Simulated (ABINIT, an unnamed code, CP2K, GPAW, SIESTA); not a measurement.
# One structure in several programs: LiAsF₆ (R-3, 8 atoms in the cell)

Band-structure calculation.

```yaml
crystal:
  lattice:
    - [2.47442, 1.42860, 4.37938]
    - [-2.47442, 1.42860, 4.37938]
    - [0.00000, -2.85721, 4.37938]
  atoms:
    - { symbol: Li, position: [0.50000, 0.50000, 0.50000] }
    - { symbol: As, position: [0.00000, 0.00000, 0.00000] }
    - { symbol: F, position: [0.88810, 0.64998, 0.22923] }
    - { symbol: F, position: [0.11190, 0.35002, 0.77077] }
    - { symbol: F, position: [0.22923, 0.88810, 0.64998] }
    - { symbol: F, position: [0.77077, 0.11190, 0.35002] }
    - { symbol: F, position: [0.64998, 0.22923, 0.88810] }
    - { symbol: F, position: [0.35002, 0.77077, 0.11190] }
```

Shared settings, as the unnamed code writes them: kpoints.mp_grid.grid = 4 4 4; scf.occupations.method = fixed. Potentials and cutoffs stand in the table.

```json
[
 {"code": "ABINIT", "model": "PBEsol, norm-conserving pseudopotentials (PseudoDojo nc-sr-04 PBEsol standard)", "gap along the path (eV)": "5.19", "smallest direct gap (eV)": "5.20", "cutoff": "42 Ha"},
 {"code": "SIESTA", "model": "GGA PBEsol, numerical atomic orbitals DZP, PseudoDojo PBEsol standard norm-conserving potentials (rewritten from UPF to PSML)", "gap along the path (eV)": "4.75", "smallest direct gap (eV)": "4.77", "cutoff": "grid 400 Ry"},
 {"code": "unnamed code", "model": "PBEsol, PAW files made with PBE", "gap along the path (eV)": "5.26", "smallest direct gap (eV)": "5.27", "cutoff": "default"},
 {"code": "GPAW", "model": "PBEsol, GPAW PAW datasets PBEsol (made by gpaw-setup)", "gap along the path (eV)": "5.23", "smallest direct gap (eV)": "5.25", "cutoff": "950 eV"},
 {"code": "CP2K", "model": "PBEsol, GPW, DZVP-MOLOPT-SR-GTH basis, GTH-PBE potentials (GTH_POTENTIALS)", "gap along the path (eV)": "5.00", "smallest direct gap (eV)": "5.02", "cutoff": "grid 550 Ry"}
]
```

The spread over the programs that give each value: gap along the path within 0.51 eV; smallest direct gap within 0.50 eV.

SIESTA and CP2K use small atom-centred bases, whose incompleteness enters pressures, forces and empty levels differently from a plane-wave cutoff.

In the gap along the path, CP2K and SIESTA stand apart from the plane-wave programs.

The starting cell comes from a database of computed structures (which also holds hypothetical and non-ambient phases and stackings), without a prior relaxation at this level. Its lattice was rescaled by a random factor within 2.5 % of one.

Left out of this page: Quantum ESPRESSO (not drawn, or without a comparable value).

Keys are those of the unnamed code.
